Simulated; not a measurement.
Consider InSe in the beta-GaS type structure (space group P6_3/mmc, No. 194; a = 4.0166 Å, c = 16.9326 Å; layered, stacked along the Cartesian z axis).

All numbers come from DFT with r2SCAN+rVV10, PAW potentials and a 500 eV plane-wave cutoff, spin-orbit coupling left out.

Before the change:

Gap character: direct at Γ

Modification: the layers are restacked (one layer a cell, next layer not shifted, start P-6m2; a/√3 is a third of the long diagonal of a hexagonal layer's cell, and shifts in brackets are in units of the in-plane vectors) and relaxed.

Starting cell:

```
CELL_PARAMETERS angstrom
     -2.00829    -3.47846     0.00000
     -2.00829     3.47846     0.00000
      0.00000     0.00000    -8.46632
ATOMIC_POSITIONS crystal
  Se 0.33333 0.66667 0.00000
  In 0.66667 0.33333 0.85014
  In 0.66667 0.33333 0.52110
  Se 0.33333 0.66667 0.37124
```

**Question.** How does this affect the gap character?

**Answer.** The gap becomes very nearly direct at A: the conduction band minimum is at A, and the valence band maximum lies slightly off it, towards L (base: direct at Γ). A of this one-layer cell folds onto Γ in a two-layer cell such as the base's, so the new label alone is no shift of the band edges.

**Question.** Estimate the effect on the energy relative to the base.

**Answer.** The energy grows by 22 meV/atom.

No phonon test of stability was made. k-point labels follow each cell's own Brillouin zone.
